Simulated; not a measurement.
## H2 on the 1x1 (11-20) surface of corundum (cut with top plane 3 O), one in a 1x1 cell, started at the site 'top O #2'

Host crystal: corundum, with a band gap (PBE, scalar-relativistic without spin-orbit coupling).

Computed with PBE with D3(BJ) dispersion (plane waves to 420 eV, PAW).

Slab: 32 atoms, 6.6 Å thick at the start under the adsorbate (thin: gaps and levels are the slab's own); k 4x3x1, smearing 0.01 eV, dipole-corrected; 13 atoms held, the rest relaxed; no symmetry held; no spin, no spin-orbit, no U. At the end no host atom lies within bonding distance. In D3-corrected PBE it is, or lies within 0.03 eV of, the lowest of the starts that converged.

```json
{
 "adsorption energy against H2(g)": "-0.34 eV",
 "gap_of_the_slab_on_its_k_mesh": "3.36 eV",
 "highest_filled_level_below_the_top_vacuum_level": "6.43 eV",
 "change_of_the_step_from_the_bottom_to_the_top_vacuum_level_against_the_clean_slab": "-0.51 eV",
 "energy_released_by_relaxation": "1.20 eV",
 "height of the binding atom over the mean of the host atoms within 0.3 Å of the top one": "1.075 Å",
 "nearest_host_atoms_of_the_binding_atom": "Al at 2.00 Å, O at 2.65 Å, O at 2.73 Å",
 "largest_move_of_a_host_atom": "0.06 Å",
 "caution": "the clean host was not checked against rearrangement in a larger or rattled cell",
 "note": "in the relaxation the adsorbate left its starting site by 2.3 Å",
 "cost": "around 19 core-minutes (rough)"
}
```

A negative adsorption energy means that the adsorbate is more stable on the surface than in its reference.
